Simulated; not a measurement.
Cells marked so need not be the phases stable at ambient conditions, and some may be hypothetical.

 Where the default PAW files enter, the runs use the earlier of the program's two default sets.

No gap correction and no spin-orbit coupling; mid-gap values are interpolated between computed energies.

A. Cs₂PtBr₆ (Fm-3m, not sure to be the ambient phase, 9 atoms a cell, 35.1 Å³ an atom), along the normal of (001)
B. S (P3_221, not sure to be the ambient phase, 9 atoms a cell, 23.4 Å³ an atom), along the normal of (100)
C. Ba$_{2}$HfS$_{4}$ (I4/mmm, not sure to be the ambient phase, 7 atoms a cell, 27.7 Å³ an atom), along the normal of (101)
D. KSc(MoO$_{4}$)$_{2}$ (P-3m1, not sure to be the ambient phase, 12 atoms a cell, 18.5 Å³ an atom, -6 GPa at this level), along the normal of (001)
E. BaWO4 (I4_1/a, not sure to be the ambient phase, 12 atoms a cell, 17.0 Å³ an atom, -2 GPa at this level), along the normal of (001)

### Question
Put the candidates in order of mid-gap decay constant of the slowest evanescent state, highest first, for r2SCAN.

### Answer
D (0.60 1/Å), E (0.56 1/Å), B (0.33 1/Å), A (0.28 1/Å), C (0.16 1/Å)
